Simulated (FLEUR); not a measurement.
# A self-consistent single point of MnSi (P2_13, 8 atoms in the cell) with FLEUR

Computed with PBE, all-electron FLAPW (FLEUR), scalar-relativistic valence run with FLEUR.

Input:

Input of the input generator:

```
scf MnSi
&input film=f /
1.0000000000 0.0000000000 0.0000000000
0.0000000000 1.0000000000 0.0000000000
0.0000000000 0.0000000000 1.0000000000
8.2621547374
1.0 1.0 1.0

8
25 0.3635400000 0.1364600000 0.8635400000 : 4.00
25 0.1364600000 0.8635400000 0.3635400000 : 4.00
25 0.8635400000 0.3635400000 0.1364600000 : 4.00
25 0.6364600000 0.6364600000 0.6364600000 : 4.00
14 0.6542200000 0.8457800000 0.1542200000 : 0.00
14 0.8457800000 0.1542200000 0.6542200000 : 0.00
14 0.1542200000 0.6542200000 0.8457800000 : 0.00
14 0.3457800000 0.3457800000 0.3457800000 : 0.00

&comp jspins=2 /
&kpt div1=5 div2=5 div3=5 /
&end /
```

```xml
<?xml version="1.0" encoding="UTF-8" standalone="no"?>
<fleurInput fleurInputVersion="0.39">
   <comment>
      scf MnSi                                                                                            
   </comment>
   <calculationSetup>
      <cutoffs Kmax="4.3" Gmax="17.2" GmaxXC="17.2" numbands="0"/>
      <scfLoop itmax="100" minDistance="0.00001" maxIterBroyd="15" imix="Anderson" alpha="0.05" precondParam="0.0" spinf="2.0"/>
      <coreElectrons ctail="T" frcor="F" kcrel="0" coretail_lmax="0"/>
      <xcFunctional name="pbe" relativisticCorrections="F"/>
      <magnetism jspins="2"/>
      <soc l_soc="F" theta="0.0" phi="0.0" spav="F"/>
      <expertModes spex="0" secvar="F"/>
      <geometryOptimization l_f="T" forcealpha="1.0" forcemix="BFGS" epsdisp="0.00001" epsforce="0.00001"/>
      <ldaU l_linMix="F" mixParam="0.05" spinf="1.0"/>
   </calculationSetup>
   <cell>
      <bzIntegration valenceElectrons="76.0" mode="hist" fermiSmearingEnergy="0.00499791">
         <kPointListSelection listName="default-1"/>
         <!-- k-points included here -->
         <xi:include xmlns:xi="http://www.w3.org/2001/XInclude" href="kpts.xml"> </xi:include>
      </bzIntegration>
      <!-- symmetry operations included here -->
      <xi:include xmlns:xi="http://www.w3.org/2001/XInclude" href="sym.xml"> </xi:include>
      <bulkLattice scale="1.0">
         <bravaisMatrix>
            <row-1>    8.2621547373999995     0.0000000000000000     0.0000000000000000</row-1>
            <row-2>    0.0000000000000000     8.2621547373999995     0.0000000000000000</row-2>
            <row-3>    0.0000000000000000     0.0000000000000000     8.2621547373999995</row-3>
         </bravaisMatrix>
      </bulkLattice>
   </cell>
   <atomSpecies>
      <species name="Manganese 4.000" element="Mn" atomicNumber="25">
         <mtSphere radius="2.35" gridPoints="811" logIncrement="0.015"/>
         <atomicCutoffs lmax="10" lnonsphr="8"/>
         <electronConfig flipSpins="F">
            <coreConfig>(1s1/2) (2s1/2) (2p1/2) (2p3/2)</coreConfig>
            <valenceConfig>(3s1/2) (3p1/2) (3p3/2) (4s1/2) (3d3/2) (3d5/2)</valenceConfig>
            <stateOccupation state="(3d3/2)" spinUp="1.5" spinDown="0.5"/>
            <stateOccupation state="(3d5/2)" spinUp="3.0" spinDown="0.0"/>
         </electronConfig>
         <energyParameters s="4" p="4" d="3" f="4"/>
         <lo type="SCLO" l="0" n="3" eDeriv="0"/>
         <lo type="SCLO" l="1" n="3" eDeriv="0"/>
      </species>
      <species name="Silicon (Si)" element="Si" atomicNumber="14">
         <mtSphere radius="1.53" gridPoints="529" logIncrement="0.021"/>
         <atomicCutoffs lmax="6" lnonsphr="4"/>
         <electronConfig flipSpins="F">
            <coreConfig>(1s1/2) (2s1/2) (2p1/2) (2p3/2)</coreConfig>
            <valenceConfig>(3s1/2) (3p1/2) (3p3/2)</valenceConfig>
            <stateOccupation state="(3p1/2)" spinUp="0.3333333333" spinDown="0.3333333333"/>
            <stateOccupation state="(3p3/2)" spinUp="0.6666666667" spinDown="0.6666666667"/>
         </electronConfig>
         <energyParameters s="3" p="3" d="3" f="4"/>
      </species>
   </atomSpecies>
   <atomGroups>
      <atomGroup species="Manganese 4.000">
         <relPos label="                   1">.3635400000 .1364600000 -.1364600000</relPos>
         <relPos label="                   2">.1364600000 -.1364600000 .3635400000</relPos>
         <relPos label="                   3">-.1364600000 .3635400000 .1364600000</relPos>
         <relPos label="                   4">-.3635400000 -.3635400000 -.3635400000</relPos>
         <force calculate="T" relaxXYZ="TTT"/>
      </atomGroup>
      <atomGroup species="Silicon (Si)">
         <relPos label="                   5">-.3457800000 -.1542200000 .1542200000</relPos>
         <relPos label="                   6">-.1542200000 .1542200000 -.3457800000</relPos>
         <relPos label="                   7">.1542200000 -.3457800000 -.1542200000</relPos>
         <relPos label="                   8">.3457800000 .3457800000 .3457800000</relPos>
         <force calculate="T" relaxXYZ="TTT"/>
      </atomGroup>
   </atomGroups>
   <output dos="F" band="F" slice="F">
      <checks vchk="F" cdinf="F"/>
      <bandDOS minEnergy="-.5*Htr" maxEnergy="0.5*Htr" sigma="0.015" storeEVData="T"/>
      <vacuumDOS vacdos="F" integ="F" star="F" nstars="0" locx1="0.0" locy1="0.0" locx2="0.0" locy2="0.0" nstm="0" tworkf="0.0"/>
      <unfoldingBand unfoldBand="F" supercellX="1" supercellY="1" supercellZ="1"/>
      <plotting iplot="0" polar="F">
         <plot TwoD="T" vec1="  1.0  0.0  0.0" vec2="  0.0  1.0  0.0" vec3="  0.0  0.0  1.0" zero="  0.0  0.0  0.0" file="plot"/>
      </plotting>
      <chargeDensitySlicing numkpt="0" minEigenval="0.0" maxEigenval="0.0" nnne="0" pallst="F"/>
      <specialOutput eonly="F"/>
      <magneticCircularDichroism mcd="F" energyLo="-10.0" energyUp="0.0"/>
   </output>
  <!-- We include the file relax.xml here to enable relaxations (see documentation) -->
  <xi:include xmlns:xi="http://www.w3.org/2001/XInclude" href="relax.xml"> <xi:fallback/> </xi:include>
</fleurInput>
```

Output (repeated stretches shortened):

```
      Welcome to FLEUR        (www.flapw.de)
      MaX-Release 8.1          (www.max-centre.eu)

 ========== k-point set info ==========
 Selected k-point list: default-1
 k-point list type: mesh
 5 x 5 x 5
 Number of k points: 11

 ------------Calculation Setup---------------------------
 Number of basis functions:          820
 Iteration:     1   Distance:      36.49134383 me/bohr^3
 Iteration:     2   Distance:      34.82995619 me/bohr^3
 Iteration:     3   Distance:      14.10227736 me/bohr^3
 Iteration:     4   Distance:      15.13556582 me/bohr^3
 Iteration:     5   Distance:      12.47571191 me/bohr^3
 Iteration:     6   Distance:       9.68739685 me/bohr^3
   [... 26 lines left out ...]
 Iteration:    33   Distance:       0.00013272 me/bohr^3
 Iteration:    34   Distance:       0.00005578 me/bohr^3
 Iteration:    35   Distance:       0.00004023 me/bohr^3
 Iteration:    36   Distance:       0.00001401 me/bohr^3
 Iteration:    37   Distance:       0.00000212 me/bohr^3
 Reset of history
 Run finished successfully
 Stop message:
   Structural relaxation: new displacements generated

[file out, last iteration]
             iter=     38
          p o t e n t i a l   g e n e r a t o r
[...]
          integral of pseudo charge density inside the slab=        0.000000   0.000000
     coulomb potential in the interstitial region:
          density-coulomb potential integrals
          total density-coulomb potenti    -8764.5289441006
          density-effective potential integrals for spin  1
          density-effective potential integrals for spin  2
          total density-effective poten   -9.1448479860E+03
          charge density-energy density integrals
          total charge density-energy d   -2.9347584384E+02
 Updated energy parameters for spin:           1
  Atom    1 4s branch from -2.39 to  2.04 htr. ; e_l =  0.2885
  Atom    1 4p branch from -1.22 to  2.58 htr. ; e_l =  0.4095
  Atom    1 3d branch from -9.99 to  0.63 htr. ; e_l =  0.4412
  Atom    1 4f branch from -9.99 to  3.51 htr. ; e_l =  0.7122
  Atom    1 3s branch from-26.57 to -2.39 htr. ; e_l(l -2.3953
  Atom    1 3p branch from-22.39 to -1.22 htr. ; e_l(l -1.2491
  Atom    2 3s branch from -4.35 to  4.13 htr. ; e_l = -0.2298
  Atom    2 3p branch from -2.72 to  4.45 htr. ; e_l = -0.0939
  Atom    2 3d branch from -9.99 to  4.02 htr. ; e_l =  0.0731
  Atom    2 4f branch from -9.99 to  8.15 htr. ; e_l =  0.2343
 Updated energy parameters for spin:           2
  Atom    1 4s branch from -2.36 to  2.06 htr. ; e_l =  0.2904
  Atom    1 4p branch from -1.20 to  2.60 htr. ; e_l =  0.4102
  Atom    1 3d branch from -9.99 to  0.65 htr. ; e_l =  0.4557
  Atom    1 4f branch from -9.99 to  3.53 htr. ; e_l =  0.7118
  Atom    1 3s branch from-26.56 to -2.36 htr. ; e_l(l -2.3685
  Atom    1 3p branch from-22.38 to -1.20 htr. ; e_l(l -1.2229
  Atom    2 3s branch from -4.35 to  4.13 htr. ; e_l = -0.2349
  Atom    2 3p branch from -2.72 to  4.45 htr. ; e_l = -0.0992
  Atom    2 3d branch from -9.99 to  4.02 htr. ; e_l =  0.0678
  Atom    2 4f branch from -9.99 to  8.15 htr. ; e_l =  0.2290
[...]
 fermi energy and band-weighting factors:
   [... lines left out ...]
          first approx. to ef    (T=0)  :   0.517459 htr   (energy of the highest occ. eigenvalue)
FERHIS:  Fermi-Energy by histogram:
          bandgap                     :   0.001109 htr
          charge neutrality (T=0)     :   0.056000    (zero if the highest occ. eigenvalue is "entirely" occupied)
     EF_NEWTON:  Adjust Fermi-Energy by Newton-Method.
 Direct bandgap for spin            1 :    5.6921219770544873E-003  Htr
 Direct bandgap for spin            2 :    2.2285275566823470E-003  Htr
   [... lines left out ...]
          charge density-ex.-corr.energ     -293.4758438397
          el.-nucl. inter. diff. m.t.       5539.1240763815
          Madelung term for atom type:       -33.6749385678
          el.-nucl. inter. diff. m.t.       1347.9422039063
          Madelung term for atom type:       -56.3647316235
 ---->    total energy=                    -5794.8693756047 htr
 ---->    (input%tkb*entropy) TS=              0.0141849613 htr
 ---->    free energy=                     -5794.8835605660 htr
      extrapolation for T->0
 ---->    total electron energy=           -5794.8764680853 htr
SPIN-1 FORCE FOR ATOM TYPE=  1  X=  3.004   Y=  1.127   Z= -1.127      FX_SP =-0.005271 FY_SP = 0.005271 FZ_SP =-0.005271
SPIN-2 FORCE FOR ATOM TYPE=  1  X=  3.004   Y=  1.127   Z= -1.127      FX_SP =-0.000165 FY_SP = 0.000165 FZ_SP =-0.000165
SPIN-1 FORCE FOR ATOM TYPE=  2  X= -2.857   Y= -1.274   Z=  1.274      FX_SP = 0.000481 FY_SP =-0.000481 FZ_SP = 0.000481
SPIN-2 FORCE FOR ATOM TYPE=  2  X= -2.857   Y= -1.274   Z=  1.274      FX_SP =-0.000138 FY_SP = 0.000138 FZ_SP =-0.000138
 ***** TOTAL FORCES ON ATOMS *****
 TOTAL FORCE FOR ATOM TYPE=  1  X=  3.004   Y=  1.127   Z= -1.127
                       FX_TOT=-0.005437 FY_TOT= 0.005437 FZ_TOT=-0.005437
 TOTAL FORCE FOR ATOM TYPE=  2  X= -2.857   Y= -1.274   Z=  1.274
                       FX_TOT= 0.000342 FY_TOT=-0.000342 FZ_TOT= 0.000342
```

The run converged in 37 iterations. FLEUR gives forces in its relaxation mode, with a further iteration, so its stop message speaks of a relaxation.

The starting cell comes from a database of computed structures (which also holds hypothetical and non-ambient phases and stackings), without a prior relaxation at this level. Its lattice was rescaled by a random factor within 2.5 % of one. The moments shrank to a small part of their start, a low-spin state that need not be the lowest. Values depend on the basis (sphere radii, cutoffs, local orbitals), which need not be converged. The log's line on a gap gives a spacing of levels on this mesh, which the program prints for metals too.

Cost on one core of a shared machine: roughly 20 min.
